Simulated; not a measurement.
# Response to strain in PbF2

The reference is PbF$_{2}$ in the fluorite structure (space group Fm-3m, No. 225; a = 6.001 Å). Axes: x, y, z lie along the cube axes.

Strains are applied to the cell and any free atomic positions relax; under biaxial strain the out-of-plane vector relaxes too.

Level of theory: PBE, PAW, 420 eV (no spin-orbit coupling).

Notes on the quantities. energy relative to the base: free energy F.

| biaxial strain, plane normal [001], relaxed out of plane (%) | energy relative to the base (meV/atom) |
|---|---|
| -3 | 10.8 |
| -2.5 | 7.5 |
| -2 | 4.8 |
| -1.5 | ? |
| -0.5 | 0.3 |
| 0 | 0.0 |

Problem. Fit ΔE = Aε² + Bε³ (ε in %) to the rows shown and predict the withheld row.

Solution. Least squares on the printed values gives A = 1.20 and B = -4.2e-17 meV/atom (largest residual 0.0 meV/atom); this predicts 2.7 meV/atom, and the run gives 2.7 meV/atom, in agreement.

Whether these cells are dynamically stable was not tested.
